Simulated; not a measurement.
Starting structure for S on the 1x1 (10-10) surface of wurtzite ZnO (cut with top plane O + Zn), one in a 2x1 cell, started at the site 'hollow O'.

Host crystal: wurtzite ZnO, with a band gap (PBE, scalar-relativistic without spin-orbit coupling).

```yaml
crystal:
  lattice:
    - [6.55898, 0.00000, 0.00000]
    - [0.00000, 5.29379, 0.00000]
    - [0.00000, 0.00000, 28.50000]
  atoms:
    - { symbol: O, position: [0.25000, 0.37743, 0.33452] }
    - { symbol: O, position: [0.75000, 0.37743, 0.33452] }
    - { symbol: Zn, position: [0.25000, 0.03125, 0.34633] }
    - { symbol: Zn, position: [0.75000, 0.03125, 0.34633] }
    - { symbol: O, position: [0.00000, 0.87215, 0.36753] }
    - { symbol: O, position: [0.50000, 0.87215, 0.36753] }
    - { symbol: Zn, position: [0.00000, 0.49479, 0.36289] }
    - { symbol: Zn, position: [0.50000, 0.49479, 0.36289] }
    - { symbol: O, position: [0.00000, 0.37176, 0.43285] }
    - { symbol: O, position: [0.50000, 0.37176, 0.43285] }
    - { symbol: Zn, position: [0.00000, 0.99599, 0.43628] }
    - { symbol: Zn, position: [0.50000, 0.99599, 0.43628] }
    - { symbol: O, position: [0.25000, 0.87015, 0.46746] }
    - { symbol: O, position: [0.75000, 0.87015, 0.46746] }
    - { symbol: Zn, position: [0.25000, 0.49048, 0.46515] }
    - { symbol: Zn, position: [0.75000, 0.49048, 0.46515] }
    - { symbol: O, position: [0.25000, 0.37015, 0.53254] }
    - { symbol: O, position: [0.75000, 0.37015, 0.53254] }
    - { symbol: Zn, position: [0.25000, 0.99048, 0.53485] }
    - { symbol: Zn, position: [0.75000, 0.99048, 0.53485] }
    - { symbol: O, position: [0.00000, 0.87176, 0.56715] }
    - { symbol: O, position: [0.50000, 0.87176, 0.56715] }
    - { symbol: Zn, position: [0.00000, 0.49599, 0.56372] }
    - { symbol: Zn, position: [0.50000, 0.49599, 0.56372] }
    - { symbol: O, position: [0.00000, 0.37215, 0.63247] }
    - { symbol: O, position: [0.50000, 0.37215, 0.63247] }
    - { symbol: Zn, position: [0.00000, 0.99479, 0.63711] }
    - { symbol: Zn, position: [0.50000, 0.99479, 0.63711] }
    - { symbol: O, position: [0.25000, 0.87743, 0.66548] }
    - { symbol: O, position: [0.75000, 0.87743, 0.66548] }
    - { symbol: Zn, position: [0.25000, 0.53125, 0.65367] }
    - { symbol: Zn, position: [0.75000, 0.53125, 0.65367] }
    - { symbol: S, position: [0.12500, 0.76302, 0.71671] }
```

Calculation: PBE (plane waves to 420 eV, PAW).

Slab: 33 atoms, 9.4 Å thick at the start under the adsorbate (thin: gaps and levels are the slab's own); k 3x4x1, smearing 0.01 eV, dipole-corrected; 16 atoms held, the rest relaxed; symmetry of the start imposed; spin-polarised, no spin-orbit, no U, no dispersion correction. Held atoms (counted from 1): 1, 2, 3, 4, 5, 6, 7, 8, 9, 10, 11, 12, 13, 14, 15, 16.

Q: Which atoms move most when this structure relaxes, how far, and what energy is gained?

A: the energy falls by 1.51 eV; the adsorbate paired with a surface O atom. The run ends with a moment of 0.0 μB a cell. At the end it is bonded to O + Zn. In PBE it is, or lies within 0.03 eV of, the lowest of the starts that converged. Moves over a fifth of the largest (Å, atoms counted from 1):

```csv
atom,Δx,Δy,Δz
S33,0.82,0.01,0.03
Zn31,0.00,-0.60,0.52
O29,0.00,0.56,0.16
```

Path of the relaxation:

```json
[
 {"step": "1", "E − E_final (eV)": "1.514"},
 {"step": "2", "E − E_final (eV)": "0.983"},
 {"step": "4", "E − E_final (eV)": "0.380"},
 {"step": "5", "E − E_final (eV)": "0.197"},
 {"step": "6", "E − E_final (eV)": "0.049"},
 {"step": "7", "E − E_final (eV)": "0.009"},
 {"step": "9", "E − E_final (eV)": "0.000"},
 {"step": "10", "E − E_final (eV)": "0.000"}
]
```
